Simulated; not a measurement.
Input:

```
CELL_PARAMETERS angstrom
      2.78333     0.00000     0.00000
      0.00000     2.78333     0.00000
      0.00000     0.00000     3.53587
ATOMIC_POSITIONS crystal
  Cu 0.00000 0.00000 0.00000
  Au 0.50000 0.50000 0.50000
```

No spin polarisation.

Method: PBE/PAW, without spin-orbit coupling. Settings: 20×20×16 k-points, 0.1 eV Fermi–Dirac smearing.

### Question
Estimate the pressure (mean of the normal stresses, compression positive).

### Answer
16.5 GPa.

### Question
Predict the space group.

### Answer
P4/mmm (No. 123).

The cells carry an imposed strain or load. Whether these cells are dynamically stable was not tested. All final runs are without spin polarisation. The cell was made from CuAu (space group P4/mmm, No. 123) by this change: isotropic strain −3.00 %.
